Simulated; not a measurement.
Functionals compared on NH2 on the 1x1 (111) surface of fcc Ir, one in a 2x2 cell, started at the site 'top Ir', in the program (plane waves, PAW). The structure was relaxed with PBE; the other rows are single points on it, each with its references at the same level. Cutoff 420 eV.

Model: 19-atom slab, 6.6 Å thick at the start under the adsorbate (thin: gaps and levels are the slab's own), 6x6x1 mesh, Fermi-Dirac 0.1 eV, dipole correction, 8 atoms held, the rest relaxed; start symmetry kept, larger cells not searched; spin-polarised, no spin-orbit, no U, no dispersion correction. The starting moment vanished. At the end it is bonded to Ir. In PBE it is, or lies within 0.03 eV of, the lowest of the starts that converged. These notes are the PBE run's. Adsorption energies are against NH3(g) − ½ H2(g). A negative adsorption energy means that the adsorbate is more stable on the surface than in its reference.

```
functional  adsorption energy (eV)  work function of the top face (eV)  change of the work function (eV)  magnetic moment of the cell (μB)  rough cost of the single point
----------  ----------------------  ----------------------------------  --------------------------------  --------------------------------  ------------------------------
PBE                           0.55                                4.18                             -1.31                              0.00                               –
RPBE                          0.74                                4.08                             -1.26                              0.00   around 8 core-minutes (rough)
```

The program is a quantum-chemistry and plane-wave code.
